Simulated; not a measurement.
# How the smallest direct gap on the k points sampled of TeO₂ (Pbca, No. 61) moves with the method

No measured value is used here.

```tsv
level (code)	value (eV)	cell (Å³/atom)
LDA	2.04	14.30
PBE	2.31	16.76
PBEsol	2.07	15.17
r²SCAN	2.70	15.93
HSE06	3.61	16.59
```

Computed values are for a static lattice. Levels without +SOC have no spin–orbit coupling; where heavier elements are present it shifts gaps, mostly down, and can invert bands.  Each level is taken at its own relaxed cell. Cutoffs and k meshes differ between the levels. The program's density-functional and Hartree–Fock values are scalar-relativistic unless marked +SOC, with PAW data made under PBE.

The program is a quantum-chemistry and plane-wave code.
